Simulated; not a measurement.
```yaml
crystal:
  lattice:
    - [1.36941, -7.11665, -4.32370]
    - [-1.36968, 7.11755, -4.32525]
    - [6.84597, 2.37155, 4.32444]
  atoms:
    - { symbol: Ru, position: [0.54334, 0.37503, 0.16730] }
    - { symbol: Ru, position: [0.29112, 0.49935, 0.04146] }
    - { symbol: Re, position: [0.79130, 0.99941, 0.04160] }
    - { symbol: Ru, position: [0.29048, 0.99840, 0.53994] }
    - { symbol: Ru, position: [0.54158, 0.62610, 0.41762] }
    - { symbol: Re, position: [0.04255, 0.12859, 0.41779] }
    - { symbol: Ru, position: [0.29017, 0.74916, 0.29104] }
    - { symbol: Ru, position: [0.79171, 0.25004, 0.29190] }
    - { symbol: Ru, position: [0.04330, 0.87491, 0.16858] }
    - { symbol: Ru, position: [0.54160, 0.12444, 0.91553] }
    - { symbol: Re, position: [0.29092, 0.24954, 0.79206] }
    - { symbol: Ru, position: [0.54187, 0.87524, 0.66715] }
    - { symbol: Ru, position: [0.04133, 0.37522, 0.66633] }
    - { symbol: Ru, position: [0.79066, 0.49927, 0.54088] }
    - { symbol: Re, position: [0.04393, 0.62751, 0.91573] }
    - { symbol: Ru, position: [0.79147, 0.74973, 0.79147] }
    - { symbol: Ru, position: [0.46076, 0.12535, 0.33362] }
    - { symbol: Ru, position: [0.20743, 0.24843, 0.20770] }
    - { symbol: Re, position: [0.70620, 0.74831, 0.20908] }
    - { symbol: Ru, position: [0.20594, 0.74905, 0.70722] }
    - { symbol: Ru, position: [0.45919, 0.37533, 0.58322] }
    - { symbol: Ru, position: [0.95904, 0.87418, 0.58290] }
    - { symbol: Ru, position: [0.20736, 0.50070, 0.45662] }
    - { symbol: Ru, position: [0.70733, 0.99995, 0.45673] }
    - { symbol: Ru, position: [0.95955, 0.62375, 0.33377] }
    - { symbol: Ru, position: [0.45946, 0.87560, 0.08489] }
    - { symbol: Ru, position: [0.20830, 0.00160, 0.95881] }
    - { symbol: Ru, position: [0.45986, 0.62513, 0.83460] }
    - { symbol: Re, position: [0.95912, 0.12484, 0.83474] }
    - { symbol: Re, position: [0.70574, 0.24958, 0.70707] }
    - { symbol: Ru, position: [0.96020, 0.37652, 0.08550] }
    - { symbol: Re, position: [0.70717, 0.49976, 0.95715] }
```

These are PBE (plane waves to 420 eV, PAW) values and carry that method's errors. Scalar-relativistic, without spin–orbit coupling; the runs are not spin-polarised. Its k-point mesh 5×5×5, Fermi–Dirac width 0.05 eV.

### Question
Give the composition and order of this alloy cell, and its volume and bond lengths.

### Answer
A 32-atom cell of (Ru,Re) started in the hexagonal close-packed structure, site fractions Ru 0.750, Re 0.250, short-range order 0.00 among the nearest mixed sites of the first mixed sublattice (0 is random, a negative value favours unlike neighbours), space group P1 at the end.
* **volume per atom**: 14.05 Å³
* **Ru–Ru bonds (within 1.22 times the sum of covalent radii)**: 2.707 Å on average, from 2.658 to 2.763 (108)
* **Re–Ru bonds (within 1.22 times the sum of covalent radii)**: 2.710 Å on average, from 2.650 to 2.765 (72)
* **Re–Re bonds (within 1.22 times the sum of covalent radii)**: 2.713 Å on average, from 2.672 to 2.764 (12)
